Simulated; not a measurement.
W on the Nb site in metastable rock-salt NbN (start: the Nb site; 64-site cell, 4×4×4 shifted sampling), N-rich (Δμ(Nb) = -1.91 eV, Δμ(W) = -0.34 eV, bounded by WN (P6_3/mmc); only phases computed here count, gases as isolated molecules at 0 K). Computed with PBE, PAW (plane waves to 420 eV). In charge state 0 (moment quenched μB) the formation energy is 0.86 eV. The crystal has 4.63 × 10^22 Nb sites per cm³.

Question: Estimate the equilibrium concentration at 1100 K in the dilute limit, leaving out vibrational entropy and degeneracy.

Answer: kT = 0.0948 eV; c = N exp(−E_f / kT) = 4.63 × 10^22 × exp(−9.1) ≈ 5 × 10^18 cm^-3. An error of 0.2 eV in E_f moves this by a factor of 8.
